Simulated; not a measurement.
Structure of amorphous Ge$_{18}$O$_{36}$ (periodic cell):

```
GeO2
1.0
    9.39168    -0.23652     0.02457
   -0.23652     9.46319    -0.08567
    0.02457    -0.08567     8.62431
Ge O
18 36
Cartesian
  0.55112   7.21373   0.57560
  5.68845   1.53421   3.08483
  0.44339   4.12223   0.93289
  3.28325   4.97734   7.15303
  3.81350   8.93704   1.62963
  2.96223   3.04628   2.52987
  5.45684   3.08208   5.72130
 -0.12084   6.26331   3.25922
  4.87786   7.28669   6.10430
  0.53442   4.76632   5.67649
  7.91379   6.62839   7.07450
  1.91595   0.67368   4.06586
  8.50886   1.88206   4.41793
  0.79096   9.02009   6.71764
  8.37241   1.58338   7.64256
  4.14103   5.61030   1.56817
  5.52247   0.62136   7.69618
  6.20367   5.63159   3.83783
  0.59577   1.20695   7.28632
  4.59493   2.48501   2.02516
  5.28978   9.29020   2.53336
  7.72953   6.50768   3.99181
  4.17256   0.24645   0.13094
  2.50625   2.34561   4.09312
  5.81437   5.47948   2.11378
  8.59089   3.03527   8.61284
  7.42215   1.86950   3.02096
  1.75952   4.14269   6.77099
  7.18063   0.49583   8.39093
  3.35345   6.72933   6.82039
  5.06514   1.68587   4.71662
  4.26626   4.36108   5.83176
  6.53443   4.05911   4.63182
  8.88362   4.61957   2.26319
  0.56301   7.57920   2.29708
  5.14295   9.01541   6.20473
  2.61653   0.13023   2.52887
  1.61622   2.85352   1.35946
  0.12592   3.53799   4.49288
  0.13739   0.70693   4.05827
  3.51548   7.23529   1.34202
  4.00781   4.66941   0.07334
  8.22534   6.96674   0.16958
  7.64736   1.87289   5.99796
  3.10081   4.80019   2.76443
  5.35770   2.35627   7.34858
  1.44956   8.27091   8.18418
  6.17584   6.47334   7.01382
  8.52863   5.02637   6.65231
  1.27275   5.59458   0.29429
  2.03503   9.18233   5.44770
  8.70942   7.95391   6.18784
  4.99841   6.80752   4.40979
  1.03917   6.07827   4.59676
```

Methods: PBE, scalar-relativistic without spin-orbit coupling; r2SCAN, scalar-relativistic without spin-orbit coupling; PBE0, scalar-relativistic without spin-orbit coupling. Neutral PBE cell, which sets geometry, pressure and energy: sampling: a 2×2×2 Γ-centred mesh; Fermi-Dirac width 0.02 eV; no spin polarisation. Exact exchange is cut at the faces of this 9 Å cell, which leaves hybrid gaps a finite-size error.

It comes from a melt-quench run on a machine-learned potential (CHGNet), relaxed afterwards by DFT. O atoms were pushed apart under 1.9 Å during the dynamics, to hinder bonds among them. The hot cell started wider than the set density and was brought back towards it in steps. It is the lowest in DFT energy of 2 quenches. It is a model cell: composition and starting density were chosen by hand, and all elements were melted together. No dispersion term was used. Cooling ran many orders faster than in experiment, which tends to leave more defects and strain. Values belong to this one cell and scatter from quench to quench. The volume was held where the preparation left it and the shape relaxed.

Q: Give the pressure, the energy against reference phases and the spacing of the highest filled and lowest empty levels.

A: 
The pressure on a 2×2×2 Γ-centred mesh comes out as 2.36 GPa. The largest force and stress component on that mesh (the relaxation ran on the zone centre alone) comes out as 0.05 eV/Å and 2.4 GPa and the energy relative to quartz-type GeO2 (lowest mix at this level among the phases computed, not always the ambient ones) is 0.087 eV/atom. The level gap on a 2×2×2 Γ-centred mesh (PBE) comes out as 2.72 eV and the level gap at the zone centre (PBE) is 2.75 eV. The level gap at the zone centre (r2SCAN) comes out as 3.34 eV and the level gap at the zone centre (PBE0) is 5.35 eV. The distance between the nearest levels spread over more than a fifth of the atoms or a third of the atoms of their main element (six at least) (PBE, zone centre) comes out as 2.87 eV.

Q: At PBE and the zone centre, how localised are the states just below and above the Fermi level (participation number: the atoms over which a state spreads)?

A: The highest filled state is spread over 5.2 atoms' worth, largest on O24, with weights by element (charge in smoothed Voronoi cells) O 0.96, Ge 0.04. The lowest empty state is spread over 51.1 atoms' worth, largest on Ge12, with weights by element (charge in smoothed Voronoi cells) O 0.64, Ge 0.36.

At PBE the levels at the filled edge of the gap are localised (band-tail or defect states).

Bonds are counted up to Ge-Ge 2.81 Å, Ge-O 2.02 Å, O-O 1.58 Å. Two cations that share two anions don't count as bonded, nor two that share one unless they lie closer than Ge-Ge 2.57 Å.
